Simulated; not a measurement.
Band-edge transport in semiconductors and insulators: ZnS (F-43m) under several functionals (unnamed code with spin-orbit coupling). The PBE cell:

```xyz
2
Lattice="0.0000 2.7218 2.7218 2.7218 0.0000 2.7218 2.7218 2.7218 0.0000" Properties=species:S:1:pos:R:3 pbc="T T T"
Zn     0.0000     0.0000     0.0000
S      1.3609     1.3609     1.3609
```

```tsv
Functional	cell relaxed with	volume (Å³/atom)	band gap	electron conductivity mass	hole conductivity mass	Seebeck coefficient, n-type 1e19 cm⁻³
PBE	PBE	20.16	2.00 eV	0.180 mₑ	0.92 mₑ	-104 μV/K
PBEsol	PBEsol	19.21	2.07 eV	0.179 mₑ	0.84 mₑ	-104 μV/K
```

For the band gap, PBE gives 2.00 eV and PBEsol 2.07 eV: PBE lies 3 % below.

The bands were interpolated from an 8×8×8 k-mesh for PBE and a 10×10×10 one for PBEsol, so the differences in mass between the rows may come from the mesh and not the functional. Masses are for dilute carriers at 300 K, harmonic means over directions unless an axis is named. Seebeck coefficients are for the stated density at 300 K, with one relaxation time for all states and whether or not that doping can be reached.
